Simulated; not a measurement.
An input for the program (PBEsol) and the part of its output that reports the quasi-harmonic study. Lengths are of the primitive cell. The table's rows above 475 K are left out: the expansion climbs steeply there, and above 650 K the run found no crystal at rest within reach of its cells, so it has no results from there to 1000 K.

Input:
```yaml
crystal:
  lattice:
    - [0.0, 2.0040717299, 2.0040717299]
    - [2.0040717299, 0.0, 2.0040717299]
    - [2.0040717299, 2.0040717299, 0.0]
  atoms:
    - { symbol: Li, position: [0.0, 0.0, 0.0] }
    - { symbol: F, position: [0.5, 0.5, 0.5] }
kpoints:
  mp_grid: { grid: [15, 15, 15] }
hamiltonian:
  xc: pbesol
  pseudopotentials: { kind: paw }
scf:
  occupations: { method: fixed }
phonons:
  method: dfpt
  qmesh: [5, 5, 5]
  temperatures: { t_max: 1000, t_step: 25 }
  thermal_expansion: {}
checkpoint:
  write: run
```

```
--- Thermal expansion: 14 cells in 4 rounds, 0 GPa ---
  no lower state was reached at cell 4
  without vibrations: a 2.83373, b 2.83373, c 2.83373 Å, V 16.0901 Å³, B 72.10 GPa
  at 0 K: a 2.85910, b 2.85910, c 2.85910 Å, V 16.5262 Å³, B 66.85 GPa
  zero-point expansion: a +0.895, b +0.895, c +0.895, V +2.710 %
      T/K        a/Å        b/Å        c/Å       V/Å³ | expansion of a, b, c, V (1e-6/K)   | that of V in the mean from 25 °C | C_P, C_V (J/mol K of the cell) | B_T, B_S (GPa)
     0.00    2.85910    2.85910    2.85910    16.5262 |    0.00    0.00    0.00    0.00 |   68.54 |     0.000     0.000 |    66.85    66.85
   100.00    2.86031    2.86031    2.86031    16.5472 |   14.41   14.41   14.41   43.22 |   96.87 |    15.064    14.941 |    65.81    66.35
   200.00    2.86759    2.86759    2.86759    16.6739 |   34.17   34.17   34.17  102.52 |  119.03 |    35.333    34.025 |    61.99    64.37
   298.15    2.87885    2.87885    2.87885    16.8710 |   44.97   44.97   44.97  134.90 |       - |    44.839    41.679 |    57.33    61.68
   375.00    2.88961    2.88961    2.88961    17.0609 |   52.21   52.21   52.21  156.62 |  146.50 |    49.572    44.560 |    53.03    59.00
   475.00    2.90636    2.90636    2.90636    17.3593 |   64.34   64.34   64.34  193.02 |  163.66 |    55.077    46.605 |    45.79    54.11
  the static fit leaves 0.001 meV an atom of the energies and, of the stresses, 0.000 GPa of each cell's largest along a strain (root mean squares over the cells), whose Pulay part it has at -0.009 GPa
  vibrations' free energy: its fit leaves 0.0468 meV an atom at the most
  the electrons' free energy at temperature is not in it: every band gap is over 1.03 eV
  free energies summed between the sampled wave vectors
  estimated error of the fitted expansion in any direction: up to 33.501e-6/K, at 650 K (an estimate, not a bound: it was exceeded on models of known expansion)
  by sums over the sampled wave vectors an expansion of the volume parts by up to 15.33e-6/K
  by a static energy of one degree less an expansion of the volume parts by up to 14.69e-6/K
  band gaps on the cells' k-points are 7.565 to 9.320 eV
```

Warnings of the run: thermal_expansion_settings.

Cost: very roughly 110 core-minutes.

No phase change or melting is allowed for: the numbers belong to this structure as given.

The PAW data sets were generated under PBE and serve the other functionals too.

The program is a quantum-chemistry and plane-wave code.
